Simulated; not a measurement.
Cubic perovskite BaZrO₃ was calculated with BLYP (plane waves, PAW).

Settings: plane-wave cutoff 520 eV, 8×8×8 k mesh, Fermi–Dirac smearing 0.01 eV, scalar-relativistic PAW data made under PBE.

Results at a series of volumes:

```
V (Å³/atom)  E − E_lowest (meV/atom)
-----------  -----------------------
14.641                         27.49
14.952                         11.74
15.264                          2.81
15.575                          0.00
15.887                          2.68
16.198                         10.28
16.510                         22.30
```

Question: Fit the third-order Birch–Murnaghan equation and give B0 and B′.

Answer: V0 = 15.574 Å³/atom, B0 = 141 GPa, B′ = 4.4 (fit to the energies at full precision).

Measured, for comparison: bulk modulus 189 GPa (temperature not stated, not corrected to a static lattice; as tabulated in Sepliarsky et al. (2023), arXiv:2212.03924); equilibrium volume per atom 14.72 Å³/atom (temperature not stated, not corrected to a static lattice; as tabulated in Evaestov et al. (2010), arXiv:1010.1170). Computed (rounded) less measured: bulk modulus -25 %, equilibrium volume per atom +5.8 %.

Spin–orbit coupling is not included.
